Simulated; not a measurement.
A periodic model of amorphous C52Si6B6:

```
B3C26Si3
1.0
    8.65157     0.00000     0.00000
    0.00000     8.65157     0.00000
    0.00000     0.00000     8.65157
C Si B
52 6 6
Cartesian
  4.71015   7.82840   5.36604
  7.84169   0.55031   6.88784
  7.67635   3.66112   2.42483
  4.19877   6.12924   2.16375
  5.88582   2.80657   7.87904
  0.52334   3.26258   2.17081
  1.11038   2.16027   7.05738
  4.99574   3.14216   3.32124
  7.14056   7.84579   0.21564
  3.94166   0.42239   5.21503
  2.85744   6.22197   1.44829
  5.89014   3.67419   4.24084
  5.56904   6.40155   1.75041
  6.31134   6.38082   6.01998
  3.19147   0.43465   0.11880
  7.13049   4.64866   7.22970
  3.54891   3.31562   3.63355
  6.23989   7.18410   0.81143
  7.13109   0.00226   5.80498
  2.82113   2.18595   3.98706
  0.03554   5.76365   5.72630
  3.64530   1.26896   6.30192
  7.91224   0.23966   4.61065
  0.79635   0.38450   0.03537
  0.15128   1.30543   4.88828
  3.53838   0.30800   2.65012
  0.50329   4.17376   8.60463
  7.24629   4.10945   3.81873
  5.27436   5.56668   5.61825
  7.80124   4.07797   8.29528
  3.56019   0.91656   3.93328
  5.45216   4.14486   5.58638
  5.41315   2.66585   2.04068
  0.18196   1.46595   6.31257
  6.69354   3.02982   1.56494
  2.86158   4.60643   3.86251
  3.67792   0.91900   1.40500
  1.00950   1.87520   8.52812
  0.82828   2.94322   0.72397
  2.46764   4.52385   5.35925
  1.93005   8.27662   0.04305
  6.01905   7.73915   5.77769
  4.84052   1.98293   8.36327
  4.21281   6.44571   5.12944
  8.04430   0.00748   8.21545
  0.06137   6.16612   2.99162
  6.88768   3.10108   0.19314
  4.63227   1.94726   1.12372
  2.51618   5.88000   7.44217
  3.89757   1.09586   7.73650
  7.48549   5.76612   6.46355
  6.06744   3.76084   6.81193
  2.52696   2.73060   5.89759
  1.04349   1.84764   3.36784
  1.55395   5.03520   2.47286
  7.10289   5.53611   2.40117
  2.59061   7.44064   2.89371
  0.30903   8.03878   3.30182
  2.41752   6.78869   0.03941
  1.39253   5.38448   6.14437
  3.72735   5.94663   3.68581
  3.19902   5.67583   6.09491
  8.21060   5.30200   4.29892
  1.49647   4.90756   7.83091
```

All values below come from PBE, scalar-relativistic without spin-orbit coupling (plane waves to 420 eV, PAW). Sampling for the pressure and the gap, at a geometry relaxed on one k-point: a 2×2×2 Γ-centred mesh; Fermi-Dirac width 0.05 eV; no spin polarisation.

A CHGNet melt-quench gave the starting glass, which DFT then relaxed. The hot cell started wider than the set density and was brought back towards it in steps. It is the lowest in DFT energy of 2 quenches. It is a model cell: composition and starting density were chosen by hand, and all elements were melted together. No dispersion term was used. Its density started from a set value of 2.20 and ended at 2.20 g/cm³. The simulated quench (nominally 660 K/ps over its main leg) is rapid and tends to freeze in more defects than a deposited or slowly cooled glass has. Values belong to this one cell and scatter from quench to quench. The volume was held where the preparation left it.

Give the pressure and the spacing of the highest filled and lowest empty levels.


| Quantity | Value |
|---|---|
| Pressure on a 2×2×2 Γ-centred mesh | 34.2 kbar |
| Largest force and stress component on that mesh (the relaxation ran on one k-point at (1/4, 1/4, 1/4)) | 0.32 eV/Å and 3.9 GPa |
| Gap on a 2×2×2 Γ-centred mesh (PBE) | within the smearing (under twice its width) |

At PBE and the zone centre, how localised are the states just below and above the Fermi level (participation number: the atoms over which a state spreads)?

The highest filled state is spread over 32.1 atoms' worth, largest on C31, with weights by element (charge in smoothed Voronoi cells) C 0.84, Si 0.10, B 0.06. The lowest empty state is spread over 21.5 atoms' worth, largest on C7, with weights by element (charge in smoothed Voronoi cells) C 0.86, Si 0.09, B 0.06.

On the 2×2×2 mesh the levels at the Fermi energy are partly filled, though at the zone centre alone the spacing is 0.26 eV. A closed spacing in one fast-quenched cell at PBE doesn't show the material to be a metal.

Cut-offs for bonds: C-C 1.72 Å, C-Si 2.28 Å, C-B 1.92 Å, Si-Si 2.74 Å, Si-B 2.40 Å, B-B 2.04 Å.

A PBE run started with 1 μB on atoms that lack a bond or may hold spare charge lost its moments; other starts weren't tried.
